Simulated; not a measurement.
We look at the energy of the planar defects of cell A: its excess over the perfect crystal divided by two times its cross-section, so a mean of the two. Reaction: 40 Rh (fcc) → cell A.

Cell A: a periodic cell of Rh (fcc, Fm-3m) with two planar defects parallel to (210), composition Rh40, 16.4 Å² in cross-section and 35.1 Å long, its in-plane vectors held at the host's; spin state with PBE: run without spin, k-point mesh 10×9×1.
```yaml
crystal:
  lattice:
    - [3.83192, 0.00000, 0.00000]
    - [1.91596, 4.28422, 0.00000]
    - [0.00000, 0.00000, 35.08516]
  atoms:
    - { symbol: Rh, position: [0.88329, 0.24418, 0.02298] }
    - { symbol: Rh, position: [0.47394, 0.05211, 0.07041] }
    - { symbol: Rh, position: [0.55364, 0.85849, 0.99811] }
    - { symbol: Rh, position: [0.17384, 0.64790, 0.04434] }
    - { symbol: Rh, position: [0.07589, 0.85023, 0.11864] }
    - { symbol: Rh, position: [0.67476, 0.65030, 0.16776] }
    - { symbol: Rh, position: [0.77191, 0.45218, 0.09461] }
    - { symbol: Rh, position: [0.37381, 0.25104, 0.14370] }
    - { symbol: Rh, position: [0.27477, 0.44984, 0.21665] }
    - { symbol: Rh, position: [0.87463, 0.25074, 0.26556] }
    - { symbol: Rh, position: [0.97537, 0.04926, 0.19199] }
    - { symbol: Rh, position: [0.57523, 0.85016, 0.24091] }
    - { symbol: Rh, position: [0.47619, 0.04896, 0.31385] }
    - { symbol: Rh, position: [0.07809, 0.84782, 0.36294] }
    - { symbol: Rh, position: [0.17524, 0.64970, 0.28980] }
    - { symbol: Rh, position: [0.77411, 0.44977, 0.33891] }
    - { symbol: Rh, position: [0.67616, 0.65210, 0.41321] }
    - { symbol: Rh, position: [0.29636, 0.44151, 0.45944] }
    - { symbol: Rh, position: [0.37606, 0.24789, 0.38714] }
    - { symbol: Rh, position: [0.96671, 0.05582, 0.43458] }
    - { symbol: Rh, position: [0.88329, 0.74418, 0.93458] }
    - { symbol: Rh, position: [0.47394, 0.55211, 0.88714] }
    - { symbol: Rh, position: [0.55364, 0.35849, 0.95944] }
    - { symbol: Rh, position: [0.17384, 0.14790, 0.91321] }
    - { symbol: Rh, position: [0.07589, 0.35023, 0.83891] }
    - { symbol: Rh, position: [0.67476, 0.15030, 0.78980] }
    - { symbol: Rh, position: [0.77191, 0.95218, 0.86294] }
    - { symbol: Rh, position: [0.37381, 0.75104, 0.81385] }
    - { symbol: Rh, position: [0.27477, 0.94984, 0.74091] }
    - { symbol: Rh, position: [0.87463, 0.75074, 0.69199] }
    - { symbol: Rh, position: [0.97537, 0.54926, 0.76556] }
    - { symbol: Rh, position: [0.57523, 0.35016, 0.71665] }
    - { symbol: Rh, position: [0.47619, 0.54896, 0.64370] }
    - { symbol: Rh, position: [0.07809, 0.34782, 0.59461] }
    - { symbol: Rh, position: [0.17524, 0.14970, 0.66776] }
    - { symbol: Rh, position: [0.77411, 0.94977, 0.61864] }
    - { symbol: Rh, position: [0.67616, 0.15210, 0.54434] }
    - { symbol: Rh, position: [0.29636, 0.94151, 0.49811] }
    - { symbol: Rh, position: [0.37606, 0.74789, 0.57041] }
    - { symbol: Rh, position: [0.96671, 0.55582, 0.52298] }
```

Reference: Rh (fcc, Fm-3m), 1 atom in the cell, the relaxed perfect crystal repeated, atoms not moved again; spin state with PBE: run without spin, k-point mesh 10×9×41 on the run's own vectors.

All numbers come from an electronic-structure code, plane waves with PAW, the program's default PAW set, cutoff 420 eV, 500 eV for r2SCAN. The structures are at rest with PBE, within the held lattices; other levels are single points on them. Neutral cells; Fermi-Dirac smearing of at most 0.10 eV in the solids, energies taken to zero width. The lattices are those relaxed with PBE, so at other levels the solids can be strained, which adds to the spread. Larger cells are relaxed from a start prepared with the learned potential CHGNet, on a coarser mesh till forces fall under 0.03 eV/Å, which some starts already meet. A dispersion term (D3(BJ), or D4 for r2SCAN) was computed beside these levels and is taken off wherever the name lacks it. Static lattices, no vibrational contributions. Cells are local rest points, mostly with their start's symmetry. No correction for cell size. The meshes may leave some tens of mJ/m² unsettled. Cell A has symmetry P2₁/c within 0.02 Å and got no random move, so less symmetric positions, which may lie lower, weren't tried. Values are rounded to 10 mJ/m².

Problem. What is the computed value (r2SCAN)?

Solution. 1670 mJ/m², for 40 Rh (fcc) → cell A.

Problem. List the value at the remaining levels and say how far they part.

Solution. 
```json
[
 {"Functional": "PBE", "value (mJ/m²)": "1620", "less r2SCAN": "-50"}
]
```

The levels shown span only 50 mJ/m², too little to tell them apart.
